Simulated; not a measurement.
The parent structure is GaAs in the zinc blende structure (space group F-43m, No. 216; a = 5.659 Å). Axes: x, y, z lie along the cube axes.

All numbers come from PBEsol, without spin-orbit coupling.

Base values:

Gap character: direct at Γ
Pressure: 0.00 GPa

Now apply this change: biaxial strain +2.50 %, plane normal [111], relaxed out of plane (Cartesian); in-plane vectors clamped, the third vector and the atoms free.

Problem. Predict the new out-of-plane strain, gap character and pressure.

Solution. The out-of-plane strain is -1.09 %; the gap character changes from direct at Γ to indirect, Γ–S₀ (7 % along) → Γ; the pressure (mean of the normal stresses, compression positive) goes from zero to -2.37 GPa.

No phonon test of stability was made. A zero or small gap of GaAs under biaxial strain +2.50 %, plane normal [111], relaxed out of plane can be the functional's error rather than a property of the material. Labels are those of the standard path for the cell's own space group.
